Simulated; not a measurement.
CdS in the zinc blende type, held in plane at the (001) lattices named and relaxed along the normal at PBE; tensile side. Left out are strains over 5 %, unequal in-plane strains and gaps under 0.1 eV.

Values marked by level come from PBE (plane waves to 420 eV, PAW); HSE06 (plane waves to 420 eV, PAW). Geometries and values that name no level are of the first. No spin–orbit coupling; its effect on the gap is small in CdS, whose valence-band top is mostly sulfur p. HSE06 ran on meshes of its own (5×5×4); its edges and gaps are taken over the mesh and over extra points off it, mostly where PBE has its edges.

```json
[
 {"in-plane lattice of": "InP", "in-plane strain (%)": "0.5900", "HSE06 gap (eV)": "2.01"},
 {"in-plane lattice of": "CdS +1 %", "in-plane strain (%)": "1.000", "HSE06 gap (eV)": "1.98"},
 {"in-plane lattice of": "HgS", "in-plane strain (%)": "1.130", "HSE06 gap (eV)": "1.98"},
 {"in-plane lattice of": "MgSe", "in-plane strain (%)": "1.170", "HSE06 gap (eV)": "1.97"},
 {"in-plane lattice of": "CdSe -3 %", "in-plane strain (%)": "1.440", "HSE06 gap (eV)": "withheld"},
 {"in-plane lattice of": "CdSe -2 %", "in-plane strain (%)": "2.480", "HSE06 gap (eV)": "1.90"},
 {"in-plane lattice of": "CdSe", "in-plane strain (%)": "4.570", "HSE06 gap (eV)": "1.79"}
]
```

Question: Fit y = a + b x to the rows shown by least squares, with x the second column and y the third, and predict the withheld row.

Answer: The fit gives a = 2.038 and b = -0.0546, with a root-mean-square miss of 0.003 on the rows shown. At x = 1.440 it predicts 1.96; the run gives 1.96, a miss of 0.00.
